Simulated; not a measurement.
Functionals compared on Cl on the 1x1 (100) surface of rock-salt TiC (cut with top plane C + Ti), one in a 2x2 cell, started at the site 'bridge C-Ti (span 2.2 Å)', in the program (plane waves, PAW). The structure was relaxed with PBE; the other rows are single points on it, each with its references at the same level. Cutoff 420 eV (500 eV for r2SCAN).

Host crystal: rock-salt TiC, a metal or without a clear band gap (PBE).

Model: 33-atom slab, 6.6 Å thick at the start under the adsorbate (thin: gaps and levels are the slab's own), 5x5x1 mesh, Fermi-Dirac 0.1 eV, dipole correction, 16 atoms held, the rest relaxed; start symmetry kept, larger cells not searched; no spin, no spin-orbit, no U, no dispersion correction. At the end it is bonded to Ti. In PBE it is, or lies within 0.03 eV of, the lowest of the starts that converged. These notes are the PBE run's. Adsorption energies are against ½ Cl2(g). A negative adsorption energy means that the adsorbate is more stable on the surface than in its reference.

```
functional  adsorption energy (eV)  work function of the top face (eV)  change of the work function (eV)           rough cost of the single point
----------  ----------------------  ----------------------------------  --------------------------------  ---------------------------------------
PBE                          -0.90                                6.38                              1.93                                        –
RPBE                         -0.81                                6.29                              2.00  about 2.5 core-minutes (a rough figure)
r2SCAN                       -1.14                                6.58                              2.07    about 5 core-minutes (a rough figure)
```

The program is an electronic-structure code.
